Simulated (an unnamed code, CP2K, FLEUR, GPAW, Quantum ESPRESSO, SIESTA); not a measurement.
# Code comparison for a sheet of PtS₂ (3 atoms in the cell)

Self-consistent single point, at a second geometry (lattice scaled in the plane by 0.98). First geometry:

```
PtS2
1.0
    3.43474     0.00000     0.00000
   -1.71737     2.97457     0.00000
    0.00000     0.00000    16.79262
Pt S
1 2
Direct
  0.98364   0.99940   0.49985
  0.33761   0.65825   0.58182
  0.67876   0.34236   0.41833
```

Shared settings, as the unnamed code writes them: kpoints.mp_grid.grid = 8 8 1; scf.occupations.method = gaussian; scf.occupations.width = 0.02 Ry. Potentials and cutoffs stand in the table.

```json
[
 {"code": "CP2K", "model": "PBE, GPW, DZVP-MOLOPT-SR-GTH basis, GTH-PBE potentials (GTH_POTENTIALS)", "ΔF from the first geometry (meV/atom)": "38.3", "largest force (eV/Å)": "1.567", "gap on the mesh (eV)": "1.344", "cutoff": "grid 500 Ry"},
 {"code": "GPAW", "model": "PBE, GPAW PAW datasets PBE (gpaw-data 1.0.1)", "ΔF from the first geometry (meV/atom)": "38.3", "largest force (eV/Å)": "1.494", "gap on the mesh (eV)": "–", "cutoff": "600 eV"},
 {"code": "FLEUR", "model": "PBE, all-electron FLAPW (FLEUR, film geometry), scalar-relativistic valence", "ΔF from the first geometry (meV/atom)": "39.1", "largest force (eV/Å)": "1.510", "gap on the mesh (eV)": "1.284", "cutoff": "Kmax 4.1 1/bohr"},
 {"code": "Quantum ESPRESSO", "model": "PBE, SSSP 1.1.2 efficiency (PBE) pseudopotentials", "ΔF from the first geometry (meV/atom)": "37.0", "largest force (eV/Å)": "1.494", "gap on the mesh (eV)": "1.282", "cutoff": "40 Ry"},
 {"code": "unnamed code", "model": "PBE, PAW files", "ΔF from the first geometry (meV/atom)": "37.8", "largest force (eV/Å)": "1.495", "gap on the mesh (eV)": "1.285", "cutoff": "default"},
 {"code": "SIESTA", "model": "GGA PBE, numerical atomic orbitals DZP, PseudoDojo PBE standard norm-conserving potentials (rewritten from UPF to PSML)", "ΔF from the first geometry (meV/atom)": "48.5", "largest force (eV/Å)": "1.574", "gap on the mesh (eV)": "1.201", "cutoff": "grid 300 Ry"}
]
```

Size of the force on each atom (eV/Å): Sizes of forces hide their directions.

| code | Pt1 | S2 | S3 |
|---|---|---|---|
| CP2K | 1.567 | 0.830 | 0.813 |
| GPAW | 1.494 | 0.797 | 0.779 |
| FLEUR | 1.510 | 0.812 | 0.792 |
| Quantum ESPRESSO | 1.494 | 0.810 | 0.788 |
| unnamed code | 1.495 | 0.807 | 0.786 |
| SIESTA | 1.574 | 0.846 | 0.861 |

A dash marks a value that a program does not give, or that is left out as unsure.

No gap is tabulated for GPAW: it is not read from that output, or partly filled or unconverged empty levels leave it unsure.

Gaps are read on the mesh.

On the unnamed code's run: spin-orbit coupling is off.

The spread over the programs that give each value: ΔF from the first geometry within 11.5 meV/atom; largest force within 0.080 eV/Å; gap on the mesh within 0.143 eV.

CP2K and SIESTA use small atom-centred bases, whose incompleteness enters pressures, forces and empty levels differently from a plane-wave cutoff. FLEUR treats all electrons, but the usual bases taken here (sphere radii, linearisation, local orbitals, empty states) were not tested for convergence, so the values are no reference for the others. In the force vectors, SIESTA (by 0.450) lies more than 0.08 eV/Å from the median of the plane-wave programs.

The starting cell was generated: these elements placed on a structure prototype, without a prior relaxation; it need not be a known phase or ordering of this composition. Its atoms were displaced at random. For this run, on top of that: lattice scaled in the plane by 0.98.

Keys are those of the unnamed code.
